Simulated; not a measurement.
Input:

End structure of the (115) surface of germanium, from a spin-polarised start, 2 pairs of surface atoms bonded, Cl on both atoms of one pair (paired Ge at depth 1.1 Å) alone (bottom of the slab: built like the top, H on every dangling bond, free):

```xyz
48
Lattice="8.1459 0.0000 0.0000 2.0365 10.5818 0.0000 0.0000 0.0000 29.5000" Properties=species:S:1:pos:R:3 pbc="T T T"
Ge     0.7665     0.0496     9.7591
Ge     3.3003     0.0199     9.7578
Ge     4.0035     2.2906    10.4469
Ge     8.2207     2.3179    10.4744
Ge     2.8109     6.7267    10.8596
Ge     5.3503     6.6900    10.8736
Ge     5.9904     8.9991    11.5396
Ge     2.1536     9.0236    11.5277
Ge     2.0549     2.8512    11.8600
Ge     6.0967     2.6671    11.7528
Ge     6.0807     5.0459    12.6092
Ge     2.0592     5.1758    12.6483
Ge     4.0706     9.4816    13.0315
Ge     8.1468     9.3560    12.8266
Ge     6.1136     1.1370    13.7167
Ge     2.0338     1.2554    13.7723
Ge     4.0729     5.4869    14.0268
Ge     8.1459     5.4869    14.0268
Ge     8.1459     7.8384    14.8581
Ge     4.0729     7.8384    14.8581
Ge     4.0729     1.5677    15.1353
Ge     8.1459     1.5677    15.1353
Ge     8.1459     3.9192    15.9666
Ge     4.0729     3.9192    15.9666
Ge     6.1085     8.2528    16.2741
Ge     2.0437     8.1442    16.2314
Ge     0.0099    -0.0798    16.9729
Ge     4.0797     0.0266    17.1343
Ge     6.1181     4.3974    17.3767
Ge     2.0266     4.2671    17.3483
Ge     1.9677     6.5958    18.2434
Ge     6.2664     6.7599    18.3087
Ge     6.1845     0.3438    18.4888
Ge     1.9584     0.2545    18.4768
Ge     1.3115     2.6135    19.0875
Ge     6.8765     2.6864    19.0737
Ge     8.2132     6.7409    19.9849
Ge     4.0482     7.5175    19.2032
Ge     3.4494     9.4741    20.5948
Ge     9.1633     9.0372    19.8220
H      2.2685    10.2472     8.3502
H      5.8635    10.2149     8.3466
H      4.0038     3.2401     9.2106
H      8.2182     3.2777     9.2463
H      2.2800     6.3147     9.4559
H      5.8504     6.3321     9.4434
Cl     2.0210     3.1906    21.0921
Cl     6.1688     3.2119    21.0969
```

Model: 48-atom slab, 13.3 Å thick at the start with caps and adatoms (thin: gaps and levels are the slab's own), 4x3x1 mesh, Fermi-Dirac 0.025 eV, dipole correction, 8 atoms held, the rest relaxed; no symmetry held; spin-polarised from one start with parallel moments (other orders not tried), no spin-orbit, no U. The starting moment vanished. It is one candidate, not shown to be the stable structure of the face.

Q: What is the computed highest filled level below the top vacuum level (unnamed code with PBE)?

A: 5.40 eV

Q: What gap of the slab on its k-mesh does PBE give?

A: 0.63 eV
